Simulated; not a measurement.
Consider GaSe in the beta-GaS type structure (space group P6_3/mmc, No. 194; a = 3.769 Å, c = 15.960 Å; layered, stacked along the Cartesian z axis).

Method: PBE-D3(BJ), no spin-orbit coupling.

Base values:

The band gap is 0.87 eV and the density is 5.03 g/cm³.

The change: the layers are restacked (two layers a cell, second turned by 180° and shifted by a/√3 the other way, start P6_3/mmc; a/√3 is a third of the long diagonal of a hexagonal layer's cell, and shifts in brackets are in units of the in-plane vectors) and relaxed.

Starting cell:

```yaml
crystal:
  lattice:
    - [-1.88451, -3.26406, 0.00000]
    - [-1.88451, 3.26406, 0.00000]
    - [0.00000, 0.00000, -15.95971]
  atoms:
    - { symbol: Se, position: [0.66667, 0.33333, 0.00000] }
    - { symbol: Ga, position: [0.33333, 0.66667, 0.92615] }
    - { symbol: Ga, position: [0.33333, 0.66667, 0.77304] }
    - { symbol: Se, position: [0.66667, 0.33333, 0.69919] }
    - { symbol: Se, position: [0.00000, 0.00000, 0.50000] }
    - { symbol: Ga, position: [0.33333, 0.66667, 0.42615] }
    - { symbol: Ga, position: [0.33333, 0.66667, 0.27304] }
    - { symbol: Se, position: [0.00000, 0.00000, 0.19919] }
```

### Question
What happens to the band gap?

### Answer
The band gap drops by 0.13 eV, from 0.87 eV to 0.74 eV.

### Question
Estimate the effect on the density.

### Answer
The density goes up by 0.04 g/cm³, from 5.03 g/cm³ to 5.07 g/cm³.

Whether these cells are dynamically stable was not tested.
